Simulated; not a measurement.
Take BN in the zinc blende structure (space group F-43m, No. 216; a = 3.6247 Å) as the base. Axes: x, y, z lie along the cube axes.

All numbers come from PBE (PAW; 420 eV plane waves; no spin-orbit coupling).

One thing is altered: tensile biaxial strain of 1.00 % in the plane normal to [001], as in epitaxy on a mismatched substrate; the out-of-plane cell vector and the atoms relax.

How does this affect the ratio −ε⊥/ε∥?

The ratio −ε⊥/ε∥ comes out as 0.43.

No phonon test of stability was made.
